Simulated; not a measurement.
PBE against r2SCAN: ZnCu2SnS4, uniaxial strain ε_zz = +5.63 %

Start from ZnCu2SnS4 (space group I-4, No. 82; a = 5.468 Å, c = 10.935 Å). Axes: x, y, z lie along a, b, c of the conventional cell.

(Cell as relaxed with PBE.)

Levels (PAW, earlier PAW set): PBE (420 eV, scalar-relativistic without spin-orbit coupling); r2SCAN (500 eV, scalar-relativistic without spin-orbit coupling).

Each level relaxes its own structure.

| base | PBE | r2SCAN |
|---|---|---|
| volume per atom | 20.44 Å³ | 19.83 Å³ |
| lattice parameter a | 5.468 Å | 5.414 Å |
| band gap | zero | 0.47 eV |

It is then changed as follows: the cell is stretched by 5.63 % along z with no lateral relaxation, atoms relaxed at fixed cell.

```csv
quantity,PBE,r2SCAN
"pressure (mean of the normal stresses, compression positive)",-3.3 GPa,-3.8 GPa
energy relative to the base (free energy F),+18 meV/atom,+19 meV/atom
band gap,zero,0.31 eV
shortest interatomic distance,2.364 Å,2.348 Å
```

PBE's pressure lies 0.5 GPa above r2SCAN's; PBE's energy relative to the base lies 1.6 meV/atom below r2SCAN's; they disagree on the band gap; PBE's shortest interatomic distance lies 0.0166 Å above r2SCAN's (0.7 %). Neither level is exact; r2SCAN is the comparison here, not a measurement.

A case with no gap was solved on a k-mesh chosen for an insulator, which is coarse for it. No phonon test of stability was made. All final runs are without spin polarisation. Gaps under 0.05 eV, about the width of the smearing, are given as zero. A zero or small gap of ZnCu2SnS4 can be the functional's error rather than a property of the material.
